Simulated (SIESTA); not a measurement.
Worked example: self-consistent single point of a (111) slab of HfO2 (cut from a parent of space group no. 225; 6 atoms in the cell) in SIESTA.

Method: GGA PBE, numerical atomic orbitals DZP, PseudoDojo PBE standard norm-conserving potentials (rewritten from UPF to PSML) run with SIESTA 5.4.2.

The change in words: vacuum of 5 angstrom (first run: 14 Å). Reference geometry:
```xyz
6
Lattice="3.5813 0.0000 0.0000 1.7907 3.1015 0.0000 0.0000 0.0000 18.3862" Properties=species:S:1:pos:R:3 pbc="T T T"
Hf     3.5813     2.0677     7.7310
Hf     0.0000     0.0000    10.6551
O      1.7907     1.0338     7.0000
O      0.0000     0.0000     8.4620
O      3.5813     2.0677     9.9241
O      1.7907     1.0338    11.3862
```

Reference input (self-consistent single point, DFT, GGA PBE, numerical atomic orbitals DZP, PseudoDojo PBE standard norm-conserving potentials (rewritten from UPF to PSML)): XC.functional = GGA; XC.authors = PBE; potentials = PseudoDojo PBE standard; PAO.BasisSize = DZP; PAO.EnergyShift = 0.005 Ry; MeshCutoff = 350 Ry; kgrid.MonkhorstPack = 4 4 1; OccupationFunction = FD; ElectronicTemperature = 232.09 K; MaxSCFIterations = 150; SCF.Mixer.Method = Pulay; SCF.Mixer.Weight = 0.1. This run's input differs from it in these lines:

```diff
@@ -14,3 +14,3 @@
      0.500000000    0.866025321    0.000000000
-     0.000000000    0.000000000    5.133906268
+     0.000000000    0.000000000    2.620875620
 %endblock LatticeVectors
@@ -18,8 +18,8 @@
 %block AtomicCoordinatesAndAtomicSpecies
-     1.000000500    0.577350503    2.158694640  1
-     0.000000000    0.000000000    2.975180825  1
-     0.499999500    0.288674818    1.954580794  2
-     0.000000000    0.000000000    2.362808485  2
-     1.000000500    0.577350503    2.771066980  2
-     0.499999500    0.288674818    3.179325474  2
+     1.000000500    0.577350503    0.902178773  1
+     0.000000000    0.000000000    1.718665396  1
+     0.499999500    0.288674818    0.698064980  2
+     0.000000000    0.000000000    1.106292566  2
+     1.000000500    0.577350503    1.514551603  2
+     0.499999500    0.288674818    1.922810640  2
 %endblock AtomicCoordinatesAndAtomicSpecies
```

The program printed (abridged):

```
        iscf     Eharris(eV)        E_KS(eV)     FreeEng(eV)     dDmax    Ef(eV) dHmax(eV)
   scf:    1    -4829.716164    -4862.082975    -4862.082975  1.781108 -6.039770 12.227255
   scf:    2    -4876.083815    -4869.465572    -4869.465572  0.110650 -6.618173  8.558282
   scf:    3    -4878.992448    -4878.011371    -4878.011371  0.262148 -3.364425  2.072628
   scf:    4    -4872.551984    -4876.358883    -4876.358883  0.134271 -3.109154  4.358052
   scf:    5    -4877.930848    -4877.188050    -4877.188050  0.036156 -3.472908  3.553017
   [... 5 lines left out ...]
   scf:   11    -4878.257699    -4878.257698    -4878.257698  0.000160 -4.052920  0.001418
   scf:   12    -4878.257698    -4878.257698    -4878.257698  0.000041 -4.053004  0.001062
   scf:   13    -4878.257698    -4878.257698    -4878.257698  0.000120 -4.052695  0.001051
   scf:   14    -4878.257698    -4878.257698    -4878.257698  0.000023 -4.052447  0.000412
SCF Convergence by DM+H criterion
max |DM_out - DM_in|         :     0.0000233749
max |H_out - H_in|      (eV) :     0.0004122372
SCF cycle converged after 14 iterations

Using DM_out to compute the final energy and forces

siesta: E_KS(eV) =            -4878.2577

siesta: E_KS - E_eggbox =     -4878.2577

siesta: Atomic forces (eV/Ang):
     1    0.000046    0.000027    0.859148
     2   -0.000056   -0.000033   -0.858546
     3    0.000040    0.000023   -0.800319
     4    0.000112    0.000064    0.794114
     5   -0.000147   -0.000085   -0.793873
     6    0.000008    0.000005    0.799281
   Tot    0.000004    0.000001   -0.000195
   Max    0.859148
   Res    0.472314    sqrt( Sum f_i^2 / 3N )
   Max    0.859148    constrained

   [... lines left out ...]
siesta: FreeEng =     -4878.257698
   [... lines left out ...]
siesta:     0.043501    0.000006    0.000004
siesta:     0.000006    0.043494    0.000002
siesta:     0.000004    0.000002    0.002743

siesta: Cell volume =        104.257803 Ang**3

siesta: Pressure (static):
siesta:                Solid            Molecule  Units
siesta:          -0.00032579         -0.00032006  Ry/Bohr**3
siesta:          -0.02991278         -0.02938670  eV/Ang**3
siesta:         -47.92556183        -47.08269173  kBar
```

The run converged in 14 iterations. Against the reference run the free energy stays essentially unchanged (within 1 meV/atom), the largest force goes from 0.872 to 0.859 eV/Å and the gap on the mesh moves little (4.187 to 4.186 eV).

The starting cell has typed, rounded lattice constants, without a prior relaxation at this level. The slab is cut from that crystal, and its faces are unrelaxed. Its lattice was rescaled by up to half a per cent. Spin-orbit coupling is off. Spin polarisation is off, though cut faces can carry moments; a gap of a slab can lie between surface states. Values carry the incompleteness of an atom-centred basis.
